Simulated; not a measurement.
**Rh: response to strain**

Take Rh in the fcc (Cu type) structure (space group Fm-3m, No. 225; a = 3.8322 Å; relaxed with 0.1 eV smearing) as the base. Axes: x, y, z lie along the cube axes.

Strains are applied to the cell and any free atomic positions relax; under biaxial strain the out-of-plane vector relaxes too.

Computed with PBE, without spin-orbit coupling, earlier PAW set.

Candidates:
(a) uniaxial strain ε_zz = −2.57 %
(b) biaxial strain −2.33 %, plane normal [001], relaxed out of plane
(c) uniaxial strain ε_yy = −3.77 %

Notes on the quantities. energy relative to the base: free energy F.

Question: Order them by energy relative to the base, lowest first.

Answer: (a) uniaxial strain ε_zz = −2.57 % (+12 meV/atom), (b) biaxial strain −2.33 %, plane normal [001], relaxed out of plane (+22 meV/atom), (c) uniaxial strain ε_yy = −3.77 % (+27 meV/atom)

No phonon test of stability was made. All final runs are without spin polarisation.
